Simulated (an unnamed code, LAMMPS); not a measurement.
**Σ99 (1 1 14) [1-10] symmetric tilt, annealed from start 1, in Si (diamond structure)**

Cell 54.43 × 15.47 × 26.09 Å, Si1056, 1056 atoms. Prepared with LAMMPS with modified Tersoff potential of Kumagai et al. (Si.tersoff.mod): 40 ps at 1250 K, cooling over 40 ps and minimisation with the cell free along the normal, at the potential's lattice parameter; then scaled to the PBE one. 

Method: PBE, support functions at accuracy medium on the grid of 420 eV (PAW; the unnamed code).

Basis: localised support functions (accuracy medium) on a full density matrix. k-points: zone centre alone; occupations: Fermi-Dirac, 0.020 eV; spin polarisation not allowed. Scalar-relativistic, no spin-orbit coupling.

The relaxation was stopped after a set number of steps, with force components up to 0.143 eV/Å left.

```
Quantity                                                                                                                                           Value
--------------------------------------------------------------------------------------  ----------------------------------------------------------------
energy over the perfect crystal(s), per atom                                                                                                 90 meV/atom
boundary energy (mean of two; the reference samples k-space alike but not identically)                                                         0.90 J/m²
electronic character of the cell                                                                                        no gap resolved at this smearing
coordination (neighbours within 2.818 Å)                                                                       0.4 % 3-fold, 96.6 % 4-fold, 3.0 % 5-fold
Si-Si bonds, mean ± spread                                                                                                               2.385 ± 0.058 Å
bond angles, mean ± spread                                                                                                                 109.1° ± 8.5°
pressure                                                                                                                                       -0.60 GPa
cost of the final run                                                                   about 2.5 core-hours (a rough figure), 18 SCF iterations, 22 GiB
```
